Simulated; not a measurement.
# Pd under a change: uniaxial strain ε_zz = −1.00 %

The parent structure is Pd in the fcc (Cu type) structure (space group Fm-3m, No. 225; a = 3.945 Å; relaxed with 0.1 eV smearing). Axes: x, y, z lie along the cube axes.

Perturbation: the cell is compressed by 1.00 % along z with no lateral relaxation, atoms relaxed at fixed cell.

Level of theory: plane-wave PAW DFT at the PBE level (unnamed code 420 eV), spin-orbit coupling left out. k-mesh 29×29×29 (Γ-centred); smearing 0.1 eV (Fermi–Dirac).

```tsv
quantity	base	changed	shift
volume per atom	15.35 Å³	15.20 Å³	-0.15 Å³
space group	Fm-3m (No. 225)	I4/mmm (No. 139)	–
energy relative to the base (free energy F)	0 meV/atom	+1.0 meV/atom	+1.0 meV/atom
band gap	zero	zero	–
stress (xx, yy, zz, yz, xz, xy; compression positive)	–	(1.5, 1.5, 2.1, 0.0, 0.0, 0.0) GPa	–
```

Cost of the whole job for the changed cell (relaxation, final SCF and bands): roughly 50 core-seconds.

Stability against distortions was not tested. The final runs are not spin-polarised.
